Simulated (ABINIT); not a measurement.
A self-consistent single point of ZnCu₂GeS₄ (I-4, 8 atoms in the cell) with ABINIT.

Method of the run: PBE, PAW (JTH v2.0 PBE PAW) (plane waves; ABINIT).

The change in words: lattice scaled by 0.98. Reference geometry:
```yaml
crystal:
  lattice:
    - [-2.70115, 2.70115, 5.41077]
    - [2.70115, -2.70115, 5.41077]
    - [2.70115, 2.70115, -5.41077]
  atoms:
    - { symbol: Cu, position: [0.00000, 0.00000, 0.00000] }
    - { symbol: Cu, position: [0.75000, 0.25000, 0.50000] }
    - { symbol: Zn, position: [0.25000, 0.75000, 0.50000] }
    - { symbol: Ge, position: [0.50000, 0.50000, 0.00000] }
    - { symbol: S, position: [0.62900, 0.62800, 0.51300] }
    - { symbol: S, position: [0.11500, 0.11600, 0.48700] }
    - { symbol: S, position: [0.37200, 0.88500, 0.00100] }
    - { symbol: S, position: [0.88400, 0.37100, 0.99900] }
```

Reference input (self-consistent single point, DFT, PBE, plane waves, PAW (JTH v2.0 PBE PAW)): pseudos = [Cu.GGA_PBE-JTH.xml, Zn.GGA_PBE-JTH.xml, Ge.GGA_PBE-JTH.xml, S.GGA_PBE-JTH.xml]; ecut = 30 Ha; pawecutdg = 60 Ha; pawxcdev = 0; ixc = 11; occopt = 3; tsmear = 0.00367493 Ha; ngkpt = 4 4 4; nshiftk = 1; shiftk = 0 0 0; potentials = JTH v2.0 PBE PAW; nband = 55. This run's input differs from it in these lines:

```diff
@@ -5,5 +5,5 @@
 rprim
-        -2.7011540000    2.7011540000    5.4107700000
-         2.7011540000   -2.7011540000    5.4107700000
-         2.7011540000    2.7011540000   -5.4107700000
+        -2.6471310000    2.6471310000    5.3025550000
+         2.6471310000   -2.6471310000    5.3025550000
+         2.6471310000    2.6471310000   -5.3025550000
 natom 8
@@ -14,9 +14,9 @@
          0.0000000000    0.0000000000    0.0000000000
-        -0.0000000000    5.1044412804    5.1124367117
-         5.1044412804   -0.0000000000    5.1124367117
-         0.0000000000   -0.0000000000   10.2248734233
-         2.6134739356    2.6236828181    7.6073058270
-         2.4909673449    2.4807584623   -2.6175675964
-         2.6236828181   -2.6134739356   12.8424410197
-         2.4807584623    7.7179152160    2.6175675964
+         0.0000000000    5.0023526060    5.0101883554
+         5.0023526060   -0.0000000000    5.0101883554
+         0.0000000000   -0.0000000000   10.0203767108
+         2.5612045343    2.5712092395    7.4551602728
+         2.4411480717    2.4311433665   -2.5652164380
+         2.5712092395   -2.5612045343   12.5855931487
+         2.4311433665    7.5635571403    2.5652164380
 ecut 30
```

The program printed (abridged):

```
--- !BeginCycle
solver: {iscf: 17, nstep: 60, nline: 4, wfoptalg: 10, }
tolerances: {tolvrs: 1.00E-12, }
...

     iter   Etot(hartree)      deltaE(h)  residm     nres2
 ETOT  1  -575.23607827356    -5.752E+02 6.047E+01 2.514E+02
 ETOT  2  -600.30807635646    -2.507E+01 1.613E+00 4.739E+03
 ETOT  3  -597.67886969565     2.629E+00 7.710E-01 3.444E+02
 ETOT  4  -597.28900710631     3.899E-01 1.146E+00 3.225E+02
 ETOT  5  -597.46019679610    -1.712E-01 2.569E-01 2.490E+02
   [... 27 lines left out ...]
 ETOT 33  -597.24195830497     5.684E-13 5.442E-04 3.104E-11
 ETOT 34  -597.24195830497     1.023E-12 1.234E-03 3.867E-12
 ETOT 35  -597.24195830498    -6.253E-12 4.267E-04 2.493E-12
 ETOT 36  -597.24195830497     2.615E-12 9.563E-04 3.778E-13
 At SCF step   36       nres2   =  3.78E-13 < tolvrs=  1.00E-12 =>converged.

 Cartesian components of stress tensor (hartree/bohr^3)
  sigma(1 1)= -7.77378333E-05  sigma(3 2)=  0.00000000E+00
  sigma(2 2)= -7.77378333E-05  sigma(3 1)=  0.00000000E+00
  sigma(3 3)= -6.43044924E-05  sigma(2 1)=  0.00000000E+00

 ----iterations are completed or convergence reached----

 reduced coordinates (array xred) for    8 atoms
      -0.000000001092     -0.000000003278     -0.000000002186
       0.749999998908      0.249999996722      0.499999997814
       0.249999998908      0.749999996722      0.499999997814
       0.499999998908      0.499999996722     -0.000000002186
       0.628999999438      0.627999996164      0.512999996668
       0.114999999496      0.115999998397      0.486999998959
   [... lines left out ...]
 Fermi (or HOMO) energy (hartree) =   0.23186   Average Vxc (hartree)=  -0.36061
   [... lines left out ...]
'-kT*entropy'       : -5.81317749594493E-04
total_energy        : -5.97241958234856E+02
total_energy_eV     : -1.62517801828268E+04
...

-Cartesian components of stress tensor (GPa)         [Pressure=  2.1554E+00 GPa]
- sigma(1 1)= -2.28712563E+00  sigma(3 2)=  0.00000000E+00
- sigma(2 2)= -2.28712563E+00  sigma(3 1)=  0.00000000E+00
- sigma(3 3)= -1.89190317E+00  sigma(2 1)=  0.00000000E+00

 Calculation completed.
```

The run converged in 36 iterations. Against the reference run the free energy is nearly the same (within 1 meV/atom), the pressure goes from -2.16 to 2.16 GPa and the largest force goes from 0.779 to 0.887 eV/Å.

The starting cell was generated: these elements placed on a structure prototype, without a prior relaxation; it need not be a known phase or ordering of this composition. Its lattice was rescaled by a random factor within 2.5 % of one. For this run, on top of that: lattice scaled by 0.98. Spin polarisation is off. The run gives no clean gap (levels at the Fermi energy touch, overlap or are partly filled at this smearing), which alone does not show that the compound is a metal.

Cost on one core of a shared machine: roughly 9 min.
